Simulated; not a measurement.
```
LiF
1.0
    0.00000     2.00994     1.98163
    2.00994     0.00000     1.98163
    2.00994     2.00994     0.00000
Li F
1 1
Direct
  0.00000   0.00000   0.00000
  0.50000   0.50000   0.50000
```

Computed with PBE, rigid bands (plane waves, PAW, scalar-relativistic). Condition of this run: uniaxial stress along [001] of 1.2 GPa (compression positive) (the target of the relaxation). Geometry: cell and atoms relaxed with PBEsol, then loaded as said.

Q: What conductivity effective mass do dilute electrons have at 300 K?

A: 0.91 mₑ.

Q: Predict the hole conductivity mass (n e² τ/σ) at 300 K, by direction if it differs.

A: 3.5 mₑ.

Q: And the band gap?

A: 9.26 eV at this level; semilocal functionals usually fall short of the measured gap.

Rigid bands, one relaxation time for all states, no polarons. Spin-orbit coupling is left out. Geometry: cell and atoms relaxed with PBEsol.
